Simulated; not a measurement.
Surface: Si(100) 2x1 dimer surface, one row of 4 dimers, 5 layers, bottom layer H-capped and fixed, every top atom capped by H; cell 7.7 x 15.3 Å; H removed to leave two neighbouring bare sites; about 5 Å thick over its heavy atoms, 24 atoms held; the lower dihydride is canted and the layers over it are shifted sideways by a few tenths of an Å, alike in all states. All values below come from PBE-D3(BJ) (plane waves to 420 eV, PAW). Sampling: 2x1x1 k points. The slab states were run without spin polarisation. A thicker slab, a larger cell or a denser mesh can move such energies by a tenth of an eV or more. Electronic energies at 0 K: ends relaxed, saddle points by climbing-image NEB or a search from the band's top, no zero-point energy. The saddle order is not shown. The relaxed ends are local minima reached from one prepared geometry each.

Step: H2O dissociates at its O-H bond, O on Si and H on Si (intradimer).

Start:

| atom | x (Å) | y (Å) | z (Å) |
|---|---|---|---|
| Si(5) | 1.070 | 6.458 | 6.428 |
| Si(7) | 4.698 | 6.356 | 6.375 |
| Si(32) | 1.514 | 8.305 | 7.857 |
| Si(34) | 3.818 | 8.310 | 7.315 |
| Si(36) | 1.063 | 10.145 | 6.422 |
| Si(38) | 4.687 | 10.250 | 6.337 |
| O(a0) | 4.431 | 8.416 | 9.247 |
| H(a1) | 3.534 | 8.490 | 9.664 |
| H(a2) | 4.891 | 9.266 | 9.408 |

End:

```csv
atom,x (Å),y (Å),z (Å)
Si(5),1.054,6.393,6.392
Si(7),4.692,6.387,6.387
Si(32),1.670,8.310,7.606
Si(34),4.088,8.302,7.612
Si(36),1.050,10.220,6.386
Si(38),4.690,10.220,6.379
O(a0),4.758,8.191,9.146
H(a1),1.140,8.300,9.012
H(a2),4.650,8.973,9.710
```

Q: Give the geometry at the top of the path.

A: 
```
atom    x (Å)  y (Å)  z (Å)
------  -----  -----  -----
Si(5)    1.05   6.41   6.42
Si(7)    4.71   6.35   6.38
Si(32)   1.56   8.30   7.72
Si(34)   3.92   8.31   7.37
Si(36)   1.05  10.20   6.41
Si(38)   4.70  10.26   6.36
O(a0)    4.05   8.32   9.22
H(a1)    2.80   8.37   9.19
H(a2)    4.42   9.15   9.59
```
It lies 0.23 eV over the start.
